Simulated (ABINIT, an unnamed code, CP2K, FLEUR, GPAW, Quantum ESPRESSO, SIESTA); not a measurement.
# One structure in several programs: TaS2 (P-3m1, 3 atoms in the cell)

Self-consistent single point.

```
CELL_PARAMETERS angstrom
      3.35444     0.00000     0.00000
     -1.67722     2.90503     0.00000
      0.00000     0.00000     6.11617
ATOMIC_POSITIONS crystal
  Ta 0.00000 0.00000 0.00000
  S  0.66667 0.33333 0.75428
  S  0.33333 0.66667 0.24572
```

All programs got the same cell, k-point mesh and kind of occupations (in the unnamed code's words: kpoints.mp_grid.grid = 9 9 5; scf.occupations.method = fermi_dirac; scf.occupations.width = 0.136 eV); potentials, basis and cutoffs are each program's usual ones.

```
code                                                                                                                                model  pressure (GPa)  largest force (eV/Å)  k-points           cutoff
----------------  -----------------------------------------------------------------------------------------------------------------------  --------------  --------------------  --------  ---------------
FLEUR                                                                        PBE, all-electron FLAPW (FLEUR), scalar-relativistic valence               –                 0.604        50  Kmax 3.9 1/bohr
ABINIT                                                           PBE, norm-conserving pseudopotentials (PseudoDojo nc-sr-05 PBE standard)            4.71                 0.579        50            29 Ha
Quantum ESPRESSO                                                                        PBE, SSSP 1.1.2 efficiency (PBE) pseudopotentials            4.19                 0.591        50            40 Ry
unnamed                                                                                                            PBE, default PAW files            4.76                 0.591        50          default
SIESTA            GGA PBE, numerical atomic orbitals DZP, PseudoDojo PBE standard norm-conserving potentials (rewritten from UPF to PSML)            5.20                 0.756       203      grid 300 Ry
GPAW                                                                                         PBE, GPAW PAW datasets PBE (gpaw-data 1.0.1)            5.04                 0.637        50           550 eV
CP2K                                                              PBE, GPW, DZVP-MOLOPT-SR-GTH basis, GTH-PBE potentials (GTH_POTENTIALS)            3.14                 0.445       203      grid 500 Ry
```

A dash marks a value that a program does not give, or that is left out as unsure.

The spread over the programs that give each value: pressure within 2.06 GPa; largest force within 0.311 eV/Å.

The starting cell comes from a database of computed structures (which also holds hypothetical and non-ambient phases and stackings), without a prior relaxation at this level. Its lattice was rescaled by a random factor within 2.5 % of one. On the unnamed code's run: Spin-orbit coupling is off. Spin polarisation is off; with an odd number of electrons in the cell that forces a metal, and a magnetic state may lie lower. In the base run, with a pressure of about 5 GPa the cell is away from its equilibrium volume at this level.

Problem. Why do the programs differ, and what cannot be compared?

Solution. Differences of this kind can come from the potentials, where these differ, and from what each basis and cutoff leave unconverged. The valence holds different numbers of electrons (FLEUR 39, ABINIT 25, Quantum ESPRESSO 25, the unnamed code 25, SIESTA 25, GPAW 25, CP2K 25). The zero of total energies and Fermi levels follows the potentials and each program's conventions, so they are not compared here. SIESTA and CP2K use small atom-centred bases, whose incompleteness enters pressures, forces and empty levels differently from a plane-wave cutoff. FLEUR treats all electrons, but the usual bases taken here (sphere radii, linearisation, local orbitals, empty states) were not tested for convergence, so the values are no reference for the others. The unnamed code's pressure is given at a fixed set of plane waves, as the other plane-wave codes print theirs. The programs reduce the same mesh by symmetry to different extents, which changes the work and not the result.

Left out of this page: Elk (not drawn, or without a comparable value).

Keys are those of the unnamed code.
